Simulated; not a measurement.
Take MgTe in the zinc blende structure (space group F-43m, No. 216; a = 6.438 Å) as the base. Axes: x, y, z lie along the cube axes.

All numbers come from PBEsol (PAW; 420 eV plane waves; no spin-orbit coupling), earlier PAW set.

Before the change:

Valley order: Γ 2.35 eV; X along ⟨100⟩ 2.71 eV; L along ⟨111⟩ 3.18 eV
Valence-band top at Γ: 0.00, 0.00, 0.00 eV

One thing is altered: compressive biaxial strain of 2.51 % in the plane normal to [001], as in epitaxy on a mismatched substrate; the out-of-plane cell vector and the atoms relax.

Estimate the effect on the valley order.

The valley order (the lowest conduction-band minima on the path, energy above the VBM, named in the base's zone) goes from Γ 2.35 eV; X along ⟨100⟩ 2.71 eV; L along ⟨111⟩ 3.18 eV to Γ 2.35 eV; X along [010] 2.58 eV; X along [001] 2.74 eV; L along [111] 3.11 eV.

What does the calculation give for the energy relative to the base after the change?

The energy rises by 4.7 meV/atom.

How does this affect the valence-band top at Γ?

The valence-band top at Γ (three highest levels, from the VBM) changes from 0.00, 0.00, 0.00 eV to 0.00, 0.00, -0.18 eV.

Predict the new out-of-plane strain.

The out-of-plane strain amounts to +3.35 %.

Spin-orbit coupling, missing from the scalar runs, can matter with Te. The levels and masses belong to the bands next to the band gap. No phonon test of stability was made.
